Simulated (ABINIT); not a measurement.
A relaxation of the atoms of AlB2 (P6/mmm, lowered to P6mm at the start by one displaced atom; 3 atoms in the cell) with ABINIT.

Method of the run: PBEsol, norm-conserving pseudopotentials (PseudoDojo nc-sr-04 PBEsol standard) (plane waves; ABINIT 10.0.3).

The input file:

```
# AlB2, PseudoDojo nc-sr-04 PBEsol standard
pp_dirpath "./"
pseudos "Al.upf, B.upf"
acell 3*1.0 Angstrom
rprim
         1.5004849261   -2.5989161280    0.0000000000
         1.5004849261    2.5989161280    0.0000000000
         0.0000000000    0.0000000000    3.2502200000
natom 3
ntypat 2
znucl 13 5
typat 1 2 2
xcart
         0.0000000000    0.0000000000    0.2834606255
         2.8355055645    1.6370799009    3.0710128224
         2.8355055645   -1.6370799009    3.0710128224
ecut 38
ixc -116133
occopt 7
tsmear 0.00367493
nband 10
kptopt 1
ngkpt 8 8 6
nshiftk 1
shiftk 0 0 0
nstep 60
tolvrs 1.0e-12
ionmov 3
ntime 40
tolmxf 0.000389
prtwf 0
prtden 0
prtvol 1
enunit 2
```

The program printed (abridged):

```
--- !BeginCycle
solver: {iscf: 7, nstep: 60, nline: 4, wfoptalg: 0, }
tolerances: {tolvrs: 1.00E-12, }
...

     iter   Etot(hartree)      deltaE(h)  residm     vres2
 ETOT  1  -8.1299928885426    -8.130E+00 1.829E-01 4.084E+02
 ETOT  2  -8.1958406212789    -6.585E-02 3.059E-02 9.443E+00
 ETOT  3  -8.1973957303577    -1.555E-03 5.127E-02 1.093E-01
 ETOT  4  -8.1974081496526    -1.242E-05 2.847E-03 1.182E-04
 ETOT  5  -8.1974081717660    -2.211E-08 7.771E-04 2.120E-06
 ETOT  6  -8.1974081720009    -2.349E-10 3.309E-04 1.928E-08
 ETOT  7  -8.1974081720031    -2.224E-12 4.228E-04 3.079E-10
 ETOT  8  -8.1974081720031     1.243E-14 2.855E-04 1.010E-12
 ETOT  9  -8.1974081720029     1.261E-13 3.906E-04 4.317E-15
 At SCF step    9       vres2   =  4.32E-15 < tolvrs=  1.00E-12 =>converged.

 Cartesian components of stress tensor (hartree/bohr^3)
  sigma(1 1)=  1.19609696E-05  sigma(3 2)=  0.00000000E+00
  sigma(2 2)=  1.19609696E-05  sigma(3 1)=  0.00000000E+00
  sigma(3 3)= -1.77861286E-04  sigma(2 1)=  0.00000000E+00

---OUTPUT-----------------------------------------------------------------------

 Cartesian coordinates (xcart) [bohr]
  0.00000000000000E+00  0.00000000000000E+00  2.83460625500000E-01
  2.83550557685215E+00  1.63707990808652E+00  3.07101282240000E+00
  2.83550557685215E+00 -1.63707990808652E+00  3.07101282240000E+00
 Reduced coordinates (xred)
  0.00000000000000E+00  0.00000000000000E+00  4.61509997930187E-02
  3.33333333333333E-01  6.66666666666667E-01  4.99999997816065E-01
   [... lines left out ...]
 At Broyd/MD step   4, gradients are converged :
 Fermi (or HOMO) energy (hartree) =   0.38685   Average Vxc (hartree)=  -0.43002
 Fermi (or HOMO) energy (eV) =  10.52683   Average Vxc (eV)= -11.70146
total_energy        : -8.20089611943713E+00
   [... lines left out ...]
     2        0.000000000000      0.000000000000      0.015381107964
     3        0.000000000000      0.000000000000      0.015381107964

-Cartesian components of stress tensor (GPa)         [Pressure= -3.9472E-01 GPa]
- sigma(1 1)=  1.90533714E+00  sigma(3 2)=  0.00000000E+00
- sigma(2 2)=  1.90533714E+00  sigma(3 1)=  0.00000000E+00
- sigma(3 3)= -2.62650847E+00  sigma(2 1)=  0.00000000E+00

 Calculation completed.
```

The run converged. 

Summary of the result:
* **Free energy E − TS**: -223.16 eV
* **Fermi level (on the code's own zero)**: 10.53 eV
* **Pressure**: -0.39 GPa
* **Relaxation steps**: 4

The starting cell has typed, rounded lattice constants, without a prior relaxation at this level. Its lattice was rescaled by up to half a per cent. For this run, on top of that: one atom moved by 0.15 angstrom. The relaxation keeps the symmetry of its start, so its end need not be a minimum.

Cost on one core of a shared machine: roughly 50 s.
